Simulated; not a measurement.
Take WS$_{2}$ in the 2H-MoS2 type structure (space group P6_3/mmc, No. 194; a = 3.170 Å, c = 12.492 Å; layered, stacked along the Cartesian z axis) as the base.

The other end (x = 1) is WSe2 (space group P6_3/mmc, No. 194; layered, stacked along the Cartesian z axis): 20.67 Å³/atom, gap 1.12 eV.

All numbers come from Kohn–Sham DFT with the r2SCAN+rVV10 functional, run with PAW and 500 eV plane waves, without spin-orbit coupling.

Base values:

```
Item                                  Result
---------------------  ---------------------
Volume per atom                     18.12 Å³
```

One thing is altered: Se replaces 50.0 % of the S, ordered in a cell of 12 atoms (starting symmetry P3m1) and fully relaxed.

Starting cell:

```
CELL_PARAMETERS angstrom
     -1.62128    -2.80814     0.00000
     -1.62128     2.80814     0.00000
      0.00000     0.00000   -25.55573
ATOMIC_POSITIONS crystal
  W  0.66667 0.33333 0.87500
  W  0.66667 0.33333 0.37500
  W  0.33333 0.66667 0.62500
  W  0.33333 0.66667 0.12500
  Se 0.66667 0.33333 0.68755
  Se 0.66667 0.33333 0.18755
  S  0.33333 0.66667 0.93755
  Se 0.33333 0.66667 0.43755
  S  0.33333 0.66667 0.81245
  Se 0.33333 0.66667 0.31245
  S  0.66667 0.33333 0.56245
  S  0.66667 0.33333 0.06245
```

Task: What happens to the volume per atom?

Result: The volume per atom grows by 1.22 Å³ (18.12 Å³ → 19.34 Å³).

These are small ordered cells, not random alloys; other orderings at the same x differ. Spin-orbit coupling, missing from the scalar runs, can matter with W. Stability against distortions was not tested.
